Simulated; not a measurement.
Fluorite HgF₂

Computed with BLYP (plane waves, PAW).

Numerical settings: plane-wave cutoff 520 eV, 10×10×10 k mesh, Fermi–Dirac smearing 0.01 eV, scalar-relativistic PAW data made under PBE.

Cell (relaxed at this level):

Space group Fm-3m (No. 225); a = b = c = 5.709 Å, α = β = γ = 90.00°

```csv
atom,site,symmetry,x,y,z
Hg,4a,m-3m,0.0000,0.0000,0.0000
F,8c,-43m,0.2500,0.2500,0.2500
```
(The calculation used a cell of 3 atoms; values per cell refer to that cell.)

For fluorite HgF₂, the bulk modulus is 79.4 GPa, the band gap comes out as 0.92 eV and the pressure derivative B′ of the bulk modulus is 5.1.

Note: the volume lies 9 % above that of the published cell.

Spin–orbit coupling is not included.

Computed values are for the static lattice.

Cost on a shared machine: around 30 core-seconds (rough).
